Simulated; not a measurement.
A computed series for AlN: response to strain

Take AlN in the wurtzite structure (space group P6_3mc, No. 186; a = 3.130 Å, c = 5.017 Å) as the base. Axes: x lies along a and z along c of the hexagonal cell.

Strains are applied to the cell and any free atomic positions relax; under biaxial strain the out-of-plane vector relaxes too; under stress the whole cell relaxes.

Method: DFT with PBE, PAW potentials and a 420 eV plane-wave cutoff, no spin-orbit coupling, earlier PAW set.

Notes on the quantities. pressure: mean of the normal stresses, compression positive.

```csv
change,width of the top valence band,band gap,pressure
base,2.34 eV,4.04 eV,0.00 GPa
"biaxial strain +2.36 %, plane normal [001], relaxed out of plane",2.41 eV,3.57 eV,-6.36 GPa
isotropic strain +2.31 %,2.23 eV,3.46 eV,-11.60 GPa
uniaxial strain ε_yy = +1.36 %,–,3.89 eV,-2.63 GPa
uniaxial strain ε_zz = −3.17 %,[?],[?],[?]
"uniaxial stress, 2 GPa tension along z",2.29 eV,4.04 eV,–
```

Task: Some entries are withheld; estimate them.

Result: 
- uniaxial strain ε_zz = −3.17 %, width of the top valence band: 2.57 eV
- uniaxial strain ε_zz = −3.17 %, band gap: 4.13 eV
- uniaxial strain ε_zz = −3.17 %, pressure: 6.13 GPa

Beyond what the load breaks, stability against distortions was not tested.
